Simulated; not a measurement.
Cell and atoms of amorphous Zr15O31 on silicon (001): Atoms 1 to 36 are the crystal's; the lateral cell is the crystal's, and c was relaxed.

```yaml
crystal:
  lattice:
    - [7.73575, 0.00000, 0.00000]
    - [0.00000, 7.73575, 0.00000]
    - [0.00000, 0.00000, 23.56406]
  atoms:
    - { symbol: Si, position: [0.91344, 0.99898, 0.01476] }
    - { symbol: Si, position: [0.06253, 0.48248, 0.02080] }
    - { symbol: Si, position: [0.60073, 0.99652, 0.02317] }
    - { symbol: Si, position: [0.48776, 0.48002, 0.01973] }
    - { symbol: Si, position: [0.00394, 0.23245, 0.07507] }
    - { symbol: Si, position: [0.00540, 0.75017, 0.06760] }
    - { symbol: Si, position: [0.52038, 0.23591, 0.07824] }
    - { symbol: Si, position: [0.51535, 0.74245, 0.07091] }
    - { symbol: Si, position: [0.25874, 0.23632, 0.13077] }
    - { symbol: Si, position: [0.25737, 0.74845, 0.12596] }
    - { symbol: Si, position: [0.76375, 0.24937, 0.13674] }
    - { symbol: Si, position: [0.76173, 0.72791, 0.12987] }
    - { symbol: Si, position: [0.25459, 0.98925, 0.18770] }
    - { symbol: Si, position: [0.25355, 0.49751, 0.18438] }
    - { symbol: Si, position: [0.75605, 0.98383, 0.18674] }
    - { symbol: Si, position: [0.76022, 0.49595, 0.19377] }
    - { symbol: Si, position: [0.00420, 0.99094, 0.24465] }
    - { symbol: Si, position: [0.01472, 0.50202, 0.24784] }
    - { symbol: Si, position: [0.50244, 0.98937, 0.24455] }
    - { symbol: Si, position: [0.49768, 0.49766, 0.24489] }
    - { symbol: Si, position: [0.00279, 0.24350, 0.30048] }
    - { symbol: Si, position: [0.00735, 0.75246, 0.30639] }
    - { symbol: Si, position: [0.49490, 0.24369, 0.30017] }
    - { symbol: Si, position: [0.49358, 0.74461, 0.30414] }
    - { symbol: Si, position: [0.24709, 0.23756, 0.35941] }
    - { symbol: Si, position: [0.25217, 0.74309, 0.36697] }
    - { symbol: Si, position: [0.74747, 0.26406, 0.35435] }
    - { symbol: Si, position: [0.74646, 0.76006, 0.35860] }
    - { symbol: Si, position: [0.25544, 0.00043, 0.42345] }
    - { symbol: Si, position: [0.22304, 0.47876, 0.41948] }
    - { symbol: Si, position: [0.74875, 0.01975, 0.41245] }
    - { symbol: Si, position: [0.74081, 0.51142, 0.41370] }
    - { symbol: Si, position: [0.99073, 0.96889, 0.46920] }
    - { symbol: Si, position: [0.96623, 0.42479, 0.47304] }
    - { symbol: Si, position: [0.51407, 0.05492, 0.47454] }
    - { symbol: Si, position: [0.48485, 0.47604, 0.46718] }
    - { symbol: Zr, position: [0.35476, 0.33094, 0.76816] }
    - { symbol: Zr, position: [0.48962, 0.97514, 0.91335] }
    - { symbol: Zr, position: [0.93437, 0.96864, 0.89320] }
    - { symbol: Zr, position: [0.11796, 0.05212, 0.69574] }
    - { symbol: Zr, position: [0.17798, 0.55307, 0.67807] }
    - { symbol: Zr, position: [0.55063, 0.62537, 0.88165] }
    - { symbol: Zr, position: [0.92710, 0.65465, 0.77835] }
    - { symbol: Zr, position: [0.78245, 0.22400, 0.54242] }
    - { symbol: Zr, position: [0.44615, 0.76798, 0.58725] }
    - { symbol: Zr, position: [0.64765, 0.49104, 0.66876] }
    - { symbol: Zr, position: [0.71062, 0.05774, 0.69035] }
    - { symbol: Zr, position: [0.42672, 0.82828, 0.75327] }
    - { symbol: Zr, position: [0.79064, 0.35307, 0.90260] }
    - { symbol: Zr, position: [0.93315, 0.76147, 0.57565] }
    - { symbol: Zr, position: [0.21822, 0.29565, 0.91595] }
    - { symbol: O, position: [0.92184, 0.12341, 0.73770] }
    - { symbol: O, position: [0.73274, 0.79880, 0.90708] }
    - { symbol: O, position: [0.70921, 0.27187, 0.62384] }
    - { symbol: O, position: [0.13246, 0.48808, 0.76972] }
    - { symbol: O, position: [0.96899, 0.76337, 0.49091] }
    - { symbol: O, position: [0.01631, 0.22848, 0.86937] }
    - { symbol: O, position: [0.90013, 0.56597, 0.68914] }
    - { symbol: O, position: [0.69616, 0.83423, 0.74576] }
    - { symbol: O, position: [0.27628, 0.45515, 0.99511] }
    - { symbol: O, position: [0.70401, 0.11715, 0.88131] }
    - { symbol: O, position: [0.92437, 0.47070, 0.54437] }
    - { symbol: O, position: [0.59454, 0.46245, 0.95757] }
    - { symbol: O, position: [0.22367, 0.29389, 0.67964] }
    - { symbol: O, position: [0.77628, 0.51630, 0.83296] }
    - { symbol: O, position: [0.42814, 0.82329, 0.83799] }
    - { symbol: O, position: [0.91700, 0.96115, 0.64146] }
    - { symbol: O, position: [0.99102, 0.44403, 0.95429] }
    - { symbol: O, position: [0.18092, 0.71677, 0.60364] }
    - { symbol: O, position: [0.53499, 0.27297, 0.49605] }
    - { symbol: O, position: [0.45879, 0.61003, 0.52049] }
    - { symbol: O, position: [0.16551, 0.79455, 0.72136] }
    - { symbol: O, position: [0.46975, 0.93285, 0.66541] }
    - { symbol: O, position: [0.38304, 0.39561, 0.85542] }
    - { symbol: O, position: [0.02305, 0.81595, 0.83378] }
    - { symbol: O, position: [0.69578, 0.68374, 0.60612] }
    - { symbol: O, position: [0.57125, 0.98101, 0.53887] }
    - { symbol: O, position: [0.59071, 0.27579, 0.72738] }
    - { symbol: O, position: [0.23513, 0.03945, 0.92331] }
    - { symbol: O, position: [0.96618, 0.03938, 0.53830] }
    - { symbol: O, position: [0.43735, 0.56641, 0.72509] }
    - { symbol: O, position: [0.30663, 0.07618, 0.76474] }
```

Computed with PBE, scalar-relativistic without spin-orbit coupling (plane waves to 420 eV, PAW).

The film was packed at random, melted and quenched on the CHGNet potential while the crystal's atoms were held, annealed with the faces free, and all was then relaxed with DFT. O atoms were pushed apart under 1.9 Å during the dynamics, to hinder bonds among them. The hot cell started wider than the set density and was brought back towards it in steps. It is the lowest in DFT energy of 4 quenches. It is a model cell: composition and starting density were chosen by hand. No dispersion term was used.

Bonds are counted up to Si-Si 2.60 Å, Si-Zr 2.93 Å, Si-O 1.96 Å, Zr-Zr 3.41 Å, Zr-O 2.68 Å, O-O 1.58 Å. Two cations that share two anions don't count as bonded, nor two that share one unless they lie closer than Si-Si 2.38 Å, Si-Zr 2.85 Å, Zr-Zr 3.32 Å.

Task: Which bonds join crystal and film, and how many per nm² of interface (two interfaces a cell)?

Result: Si-O: 11 (9.2 per nm²), Si-Zr: 3 (2.5 per nm²).

Task: Give the coordination and bond lengths of the film's atoms.

Result: 
| Item | Result |
|---|---|
| Mean coordination of Zr by anions | 5.33 (1 with 4, 8 with 5, 6 with 6); 7 close contacts or bonds to cations besides |
| Mean coordination of O | 2.94 (4 with 2, 25 with 3, 2 with 4) |
| Mean Zr-O bond | 2.150 Å (spread 0.124 Å, 80 counted) |
| Mean Zr-Zr close contact | 3.261 Å (spread 0.011 Å, 2 counted) |
| Bond angle at Zr | mean 103.2°, spread 29.4° |
| Bond angle at O | mean 116.1°, spread 21.3° |

Task: How many Si atoms have 0, 1, 2, 3 and 4 or more oxygen neighbours?

Result: 0: 30, 1: 1, 2: 5.
